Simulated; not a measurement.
CaF2-ML (1×1) on MoTe2 (1×1), started at antiparallel, shifted by (2/3,1/3) (MoTe2 trigonal-prismatic (1H); facing atoms over hollows or bridges; CaF2-ML a predicted or substrate-bound sheet, here free; layers strained to one cell)

Values marked by level come from PBE+D3(BJ) (plane waves to 420 eV, PAW); PBE+D3(BJ) with spin-orbit coupling (plane waves to 420 eV, PAW); HSE06 (plane waves to 420 eV, PAW). Geometries and values that name no level are of the first. Values not marked SOC have no spin–orbit coupling; the runs are not spin-polarised. Its k-point mesh 9×9×1, Fermi–Dirac width 0.01 eV. HSE06 ran on meshes of its own (9×9×1); its edges and gaps are taken over the mesh and over extra points off it, mostly where PBE has its edges. A dipole correction is on.

The gap between facing atomic planes is 2.94 Å. The step of the vacuum level across the stack (top less bottom) is +0.10 eV and the in-plane strain of CaF2-ML against the same sheet relaxed alone comes out as -2.5 %. The interaction energy of the frozen layers is -20.7 meV/Å². The interaction energy without the D3 term at this geometry is +2.7 meV/Å² and the PBE gap over the mesh and listed points off it is 1.18 eV, direct. The valence and conduction edges under the vacuum level of the lower face is 4.82 and 3.64 eV, the HSE06 gap at the same geometry is 1.62 eV and the PBE+SOC gap at the same geometry is 1.04 eV. The valence and conduction offsets, upper less lower, from the shift of the potential inside the sheets comes out as -4.24 and +2.01 eV and the pair of offsets from the separate layers' vacuum levels is -4.22 and +2.02 eV. The alignment is type I (straddling).

```
CELL_PARAMETERS angstrom
      3.50361     0.00000     0.00000
     -1.75181     3.03422     0.00000
      0.00000     0.00000    26.62000
ATOMIC_POSITIONS crystal
  Te 0.66667 0.33333 0.34002
  Mo 0.33333 0.66667 0.40831
  Te 0.66667 0.33333 0.47632
  F  0.00000 0.00000 0.58663
  Ca 0.66667 0.33333 0.62393
  F  0.33333 0.66667 0.66172
```
